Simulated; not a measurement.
Step 3 of the relaxation of Cu on the Li site in rock-salt LiF, charge +1: positions (Å) and forces (eV/Å). These are PBE, PAW (plane waves to 420 eV) values and carry that method's errors. 2×2×2 shifted k-points, spin-polarised from a moment of 1 μB. The relaxation began from the geometry relaxed at the charge before, with small random moves.

```
64
Lattice="8.1365 0.0000 0.0000 0.0000 8.1365 0.0000 0.0000 0.0000 8.1365" Properties=species:S:1:pos:R:3:forces:R:3 pbc="T T T"
Cu    -0.0038     0.0078    -0.0021    0.0129   -0.0707    0.0358
Li     0.0060     2.0911     2.1094   -0.0235   -0.0186   -0.0022
Li     2.1200     0.0099     2.1005   -0.0882   -0.0210   -0.0445
Li     2.1279     2.0870     0.0010   -0.0512   -0.0241   -0.0024
F     -0.0130    -0.0009     2.0629    0.0300    0.0094   -0.0880
F     -0.0173     2.0064     0.0058    0.0375   -0.2097   -0.0134
F      2.0593     0.0006     0.0048   -0.0492    0.0003   -0.0054
F      2.0095     2.0056     2.0006    0.1220    0.1212    0.1437
Li     0.0049    -0.0058     4.0626   -0.0158    0.0162    0.0199
Li     0.0012     2.0973     6.0191   -0.0033   -0.0473    0.0299
Li     2.0882    -0.0138     6.0304   -0.0067    0.0285    0.0592
Li     2.0605     2.0517     4.0740   -0.0897   -0.0585   -0.0088
F      0.0173     0.0039     6.0826   -0.0407   -0.0047    0.0261
F      0.0022     2.0383     4.0677    0.0103    0.0129   -0.0070
F      2.0304     0.0011     4.0686    0.0649    0.0091   -0.0141
F      2.0195     2.0216     6.1350    0.0739    0.0660   -0.1294
Li     0.0052     4.0655     0.0045   -0.0126   -0.0028   -0.0020
Li    -0.0071     6.0487     2.1063    0.0183    0.0131   -0.0010
Li     2.0597     4.0677     2.0542   -0.0903   -0.0115   -0.0645
Li     2.0958     6.0425     0.0039    0.0179    0.0393   -0.0106
F     -0.0016     4.0654     2.0256    0.0226    0.0128    0.0038
F      0.0042     6.1279     0.0054   -0.0102    0.2611   -0.0116
F      2.0220     4.0637     0.0017    0.0179    0.0255    0.0085
F      2.0188     6.1308     2.0143    0.0743   -0.1324    0.0963
Li     0.0010     4.0705     4.0673   -0.0001   -0.0152   -0.0104
Li     0.0041     6.0276     6.0246   -0.0128    0.0655    0.0196
Li     2.0609     4.0633     6.0845   -0.0872    0.0062    0.0665
Li     2.0574     6.0821     4.0646   -0.0834    0.0637    0.0087
F     -0.0024     4.0621     6.1109   -0.0023    0.0238    0.0067
F      0.0016     6.1014     4.0681   -0.0006   -0.0415    0.0002
F      2.0244     4.0640     4.0699    0.0993    0.0124   -0.0148
F      1.9967     6.1222     6.1239    0.1607   -0.1248   -0.0890
Li     4.0733    -0.0057     0.0021   -0.0032    0.0080   -0.0124
Li     4.0816     2.0545     2.0565   -0.0119   -0.0628   -0.0801
Li     6.0379     0.0076     2.1016    0.0362   -0.0212   -0.0345
Li     6.0362     2.1141     0.0041   -0.0118   -0.0793   -0.0155
F      4.0733    -0.0028     2.0329   -0.0070    0.0081    0.0613
F      4.0745     2.0363     0.0019    0.0052    0.0303   -0.0093
F      6.0756    -0.0126     0.0084    0.0502    0.0221   -0.0221
F      6.1136     2.0154     2.0114   -0.0630    0.1042    0.1188
Li     4.0683     0.0024     4.0678    0.0012   -0.0103    0.0116
Li     4.0627     2.0503     6.0838    0.0176   -0.0733    0.0800
Li     6.0212    -0.0122     6.0281    0.0756    0.0400    0.0619
Li     6.0759     2.0520     4.0792    0.0968   -0.0698   -0.0161
F      4.0638    -0.0039     6.1040   -0.0109    0.0015   -0.0445
F      4.0671     2.0297     4.0717   -0.0096    0.0646   -0.0125
F      6.1024     0.0002     4.0716   -0.0446   -0.0033   -0.0189
F      6.1296     2.0037     6.1182   -0.1264    0.1245   -0.0648
Li     4.0643     4.0721     0.0025    0.0176   -0.0010   -0.0024
Li     4.0563     6.0874     2.0566    0.0378    0.0540   -0.0765
Li     6.0791     4.0740     2.0643    0.0829   -0.0094   -0.0841
Li     6.0337     6.0424     0.0028   -0.0022    0.0305    0.0063
F      4.0673     4.0660     2.0258   -0.0113    0.0160    0.0928
F      4.0687     6.1004     0.0000   -0.0190   -0.0449    0.0002
F      6.1116     4.0719    -0.0017   -0.0003    0.0075   -0.0091
F      6.1330     6.1130     2.0207   -0.1446   -0.0732    0.0810
Li     4.0689     4.0681     4.0703   -0.0037   -0.0001   -0.0009
Li     4.0741     6.0834     6.0822   -0.0216    0.0675    0.0770
Li     6.0786     4.0655     6.0772    0.0797   -0.0013    0.0836
Li     6.0798     6.0866     4.0661    0.0779    0.0611   -0.0034
F      4.0695     4.0669     6.1123    0.0020    0.0161   -0.0831
F      4.0674     6.1050     4.0707   -0.0063   -0.0694   -0.0039
F      6.1111     4.0652     4.0733   -0.0948    0.0147   -0.0012
F      6.1245     6.1350     6.1209   -0.0836   -0.1561   -0.0852
```

The cell's energy here lies 0.093 eV above the relaxed end, reached after 18 steps.
